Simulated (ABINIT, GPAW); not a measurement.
A GPAW input for a self-consistent single point of N2 (P2_13, 8 atoms in the cell) (DFT PBEsol, plane waves, GPAW PAW datasets PBEsol (made by gpaw-setup)):

```python
from ase import Atoms
from ase.units import GPa
from gpaw import GPAW

atoms = Atoms(['N', 'N', 'N', 'N', 'N', 'N', 'N', 'N'],
              cell=[[5.815100, 0.000000, 0.000000],
                    [0.000000, 5.815100, 0.000000],
                    [0.000000, 0.000000, 5.815100]],
              positions=[[0.371585, 0.371585, 0.371585],
                         [2.535965, 5.443515, 3.279135],
                         [3.279135, 2.535965, 5.443515],
                         [5.443515, 3.279135, 2.535965],
                         [5.548420, 5.548420, 5.548420],
                         [3.174230, 0.266680, 2.640870],
                         [2.640870, 3.174230, 0.266680],
                         [0.266680, 2.640870, 3.174230]],
              pbc=True)

calc = GPAW(mode={'name': 'pw', 'ecut': 950},
            xc='PBEsol',
            kpts={'size': (6, 6, 6), 'gamma': True},
            occupations={'name': 'fermi-dirac', 'width': 0.02},
            nbands=-8,
            convergence={'density': 1e-05, 'energy': 1e-05, 'bands': -6},
            symmetry={'symmorphic': False, 'tolerance': 0.0005},
            maxiter=100)

atoms.calc = calc

energy = atoms.get_potential_energy()
print('Energy (eV):', round(energy, 6))
forces = atoms.get_forces()
print('Forces (eV/Ang):')
print(forces.round(5))
stress = atoms.get_stress()
print('Stress (GPa, Voigt):', (stress / GPa).round(4))
```

Problem. Translate this input to ABINIT.

Solution. This is the input that was run; spellings and numerical settings could be chosen otherwise.

```
# N2, PseudoDojo nc-sr-04 PBEsol standard
pp_dirpath "./"
pseudos "N.upf"
acell 3*1.0
rprim
        10.9889463873    0.0000000000    0.0000000000
         0.0000000000   10.9889463873    0.0000000000
         0.0000000000    0.0000000000   10.9889463873
natom 8
ntypat 1
znucl 7
typat 1 1 1 1 1 1 1 1
xred
         0.0639000000    0.0639000000    0.0639000000
         0.4361000000    0.9361000000    0.5639000000
         0.5639000000    0.4361000000    0.9361000000
         0.9361000000    0.5639000000    0.4361000000
         0.9541400000    0.9541400000    0.9541400000
         0.5458600000    0.0458600000    0.4541400000
         0.4541400000    0.5458600000    0.0458600000
         0.0458600000    0.4541400000    0.5458600000
ecut 84 Ry
ixc -116133
occopt 3
tsmear 0.00073499
nband 27
kptopt 1
ngkpt 6 6 6
nshiftk 1
shiftk 0 0 0
nstep 100
tolvrs 1.0e-11
prtwf 0
prtden 0
```

Basis, cutoffs, solver keys and any potentials are the target program's own. This input uses DFT, PBEsol, plane waves, norm-conserving pseudopotentials (PseudoDojo nc-sr-04 PBEsol standard).

The starting cell comes from a database of computed structures (which also holds hypothetical and non-ambient phases and stackings), without a prior relaxation at this level.
